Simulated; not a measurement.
# TiC, point defects

The parent structure is an 8-atom supercell of TiC in the rock salt structure (space group Fm-3m, No. 225; a = 4.329 Å) at its relaxed geometry.

One neutral defect a cell, atoms relaxed at fixed cell.

All numbers come from r2SCAN, PAW, 500 eV (without spin-orbit coupling), earlier PAW set.

```json
[
 {"change": "perfect supercell", "pressure": "0.0 GPa", "largest displacement of a host atom from its site in the perfect cell": "–"},
 {"change": "Cr on a Ti site", "pressure": "-7.4 GPa", "largest displacement of a host atom from its site in the perfect cell": "0.00 Å"},
 {"change": "C vacancy", "pressure": "-3.7 GPa", "largest displacement of a host atom from its site in the perfect cell": "0.00 Å"},
 {"change": "C interstitial (started 1.69 Å from the nearest host atom), symmetric start", "pressure": "23.4 GPa", "largest displacement of a host atom from its site in the perfect cell": "0.26 Å"},
 {"change": "Ti vacancy", "pressure": "-5.5 GPa", "largest displacement of a host atom from its site in the perfect cell": "0.01 Å"},
 {"change": "H interstitial (started 1.69 Å from the nearest host atom)", "pressure": "8.4 GPa", "largest displacement of a host atom from its site in the perfect cell": "0.06 Å"}
]
```

Other magnetic orders, which the real material may have, were not ruled out. In so small a cell the defect repeats every few ångströms: this is an ordered compound, not a dilute defect. Defects with a symmetric start kept the site's symmetry and may sit on a saddle; the others started slightly shaken. Spin-polarised in the final run: Cr on a Ti site; the other runs are not.
